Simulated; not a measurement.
The parent structure is Li in the bcc (W type) structure (space group Im-3m, No. 229; a = 3.435 Å; relaxed with 0.1 eV smearing). Axes: x, y, z lie along the cube axes.

Calculations: PBE (PAW, without spin-orbit coupling).

The change: biaxial strain +3.00 %, plane normal [001], relaxed out of plane (Cartesian); in-plane vectors clamped, the third vector and the atoms free.

Question: What happens to the energy relative to the base?

Answer: The energy goes up by 0.8 meV/atom.

Question: What happens to the in-plane stress?

Answer: The mean in-plane stress (compression positive) comes out as -0.3 GPa.

Question: Estimate the effect on the ratio −ε⊥/ε∥.

Answer: The ratio −ε⊥/ε∥ is 1.51.

Stability against distortions was not tested.
